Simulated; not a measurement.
Au (fcc (Cu type), Fm-3m), the quasi-harmonic free energy with DFT at the PBEsol level. Spin-orbit coupling is not included. The pressure is 15 GPa. The structure is held there; whether it is the stable one at that pressure was not tested.

| T (K) | α_L (10⁻⁶/K) | C_P (J/mol/K) | bulk modulus B_T (GPa) | γ |
|---|---|---|---|---|
| 200 | 8.9 | 24.1 | 249 | 2.69 |
| 250 | 9.2 | 24.7 | 247 | 2.69 |
| 400 | 9.7 | (withheld) | 240 | 2.71 |
| 550 | 10.1 | 26.3 | 233 | 2.73 |
| 650 | 10.4 | 26.6 | (withheld) | 2.74 |
| 750 | 10.7 | 27.0 | 223 | 2.75 |
| 800 | 10.8 | 27.2 | 220 | 2.76 |
| 950 | 11.3 | 27.8 | 212 | 2.78 |

**Question.** What belongs in the gaps?

**Answer.** 
- 400, C_P (J/mol/K): 25.6
- 650, bulk modulus B_T (GPa): 228

Whether this phase is the stable one at each condition was not tested.

The PAW data sets were generated under PBE and serve the other functionals too.
